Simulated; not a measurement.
Starting geometry of a relaxation of a model of amorphous Si24O50Sn, as a machine-learned potential (CHGNet) left it. It is a model cell: composition and starting density were chosen by hand, and all elements were melted together.

```
CELL_PARAMETERS angstrom
     10.41355     0.00000     0.00000
      0.00000    10.41355     0.00000
      0.00000     0.00000    10.41355
ATOMIC_POSITIONS crystal
  Si 0.09109 0.58140 0.47467
  Si 0.39892 0.43281 0.05101
  Si 0.02557 0.30231 0.43707
  Si 0.06708 0.73846 0.82878
  Si 0.95969 0.51707 0.74736
  Si 0.27503 0.15277 0.39604
  Si 0.23416 0.92534 0.92854
  Si 0.69654 0.36143 0.04212
  Si 0.30063 0.54309 0.78978
  Si 0.04308 0.73563 0.23850
  Si 0.76290 0.33478 0.30935
  Si 0.34480 0.12705 0.11287
  Si 0.95251 0.92991 0.67107
  Si 0.33191 0.73029 0.12264
  Si 0.21404 0.06290 0.67314
  Si 0.80815 0.28184 0.78813
  Si 0.77765 0.83174 0.23638
  Si 0.54960 0.91277 0.09867
  Si 0.35610 0.54926 0.57169
  Si 0.49946 0.33102 0.47070
  Si 0.83585 0.56842 0.16040
  Si 0.71707 0.89588 0.51559
  Si 0.61173 0.13227 0.63522
  Si 0.07006 0.27767 0.74028
  O  0.08935 0.85852 0.92895
  O  0.98692 0.61230 0.15632
  O  0.55433 0.42425 0.05708
  O  0.19273 0.64592 0.83288
  O  0.07345 0.42199 0.80450
  O  0.82754 0.43307 0.74337
  O  0.28652 0.06914 0.53181
  O  0.27359 0.44717 0.66363
  O  0.94528 0.63950 0.84586
  O  0.24548 0.61754 0.48502
  O  0.00552 0.56707 0.60535
  O  0.58725 0.84395 0.96071
  O  0.19372 0.75871 0.19659
  O  0.34621 0.28732 0.09718
  O  0.86792 0.93088 0.54143
  O  0.37386 0.27429 0.39781
  O  0.79927 0.48659 0.29029
  O  0.68828 0.94107 0.16884
  O  0.88550 0.26626 0.37735
  O  0.47212 0.48418 0.49227
  O  0.74694 0.69647 0.16247
  O  0.71253 0.27700 0.91216
  O  0.93560 0.85328 0.22523
  O  0.56254 0.05096 0.76019
  O  0.32314 0.80823 0.98434
  O  0.45844 0.80821 0.18084
  O  0.85453 0.94183 0.79613
  O  0.07558 0.44564 0.39696
  O  0.63394 0.31931 0.39440
  O  0.94811 0.21694 0.82139
  O  0.27266 0.96017 0.77792
  O  0.40563 0.62930 0.70064
  O  0.73121 0.27333 0.16785
  O  0.66174 0.80663 0.63505
  O  0.63508 0.03200 0.51477
  O  0.48245 0.05537 0.08172
  O  0.02026 0.29470 0.59239
  O  0.80064 0.47956 0.03696
  O  0.24097 0.05711 0.01481
  O  0.20713 0.20301 0.74710
  O  0.71945 0.81827 0.38165
  O  0.06122 0.03908 0.64745
  O  0.74775 0.20175 0.66987
  O  0.35376 0.57108 0.12148
  O  0.35316 0.45432 0.90389
  O  0.12721 0.19933 0.38091
  O  0.51144 0.24776 0.60274
  O  0.30735 0.08213 0.25971
  O  0.03532 0.69948 0.39054
  O  0.04308 0.80308 0.68827
  Sn 0.66806 0.89926 0.80207
```

Level of theory: PBE, scalar-relativistic without spin-orbit coupling (plane waves to 420 eV, PAW). Sampling: the zone centre alone; Fermi-Dirac width 0.02 eV; no spin polarisation. The cell may change its shape at fixed volume.

Neighbours within Si-Si 2.60 Å, Si-O 1.90 Å, Si-Sn 2.75 Å, O-O 1.58 Å, O-Sn 2.46 Å, Sn-Sn 3.06 Å count as bonded. Two cations that share two anions don't count as bonded, nor two that share one unless they lie closer than Si-Si 2.38 Å, Si-Sn 2.68 Å, Sn-Sn 2.97 Å.

Q: What does the relaxation do?

A: The energy falls by 9 meV/atom in 10 steps, and the largest force component goes from 0.40 to 0.022 eV/Å. The run converged. Stress components of up to 0.3 GPa stay. Mean coordination at one set of cut-offs (metal atoms count anions alone where O, N, F or Cl are present): Si 4.00 to 4.00, O 2.00 to 2.00, Sn 4.00 to 4.00.

Q: Which 12 atoms move most, and how (Å, apart from the cell's own change and a common shift)?

A: 
```csv
atom,dx,dy,dz
O69,0.43,0.12,-0.06
O59,0.37,0.12,0.19
O67,-0.17,0.33,0.09
O39,0.24,-0.28,-0.03
O27,-0.02,-0.07,0.32
O30,-0.15,0.20,0.19
O74,0.30,-0.04,0.06
O28,0.05,-0.13,0.21
O56,-0.08,0.11,-0.20
O35,-0.21,0.11,-0.01
O36,0.20,-0.12,0.04
Si22,0.21,-0.01,0.10
```
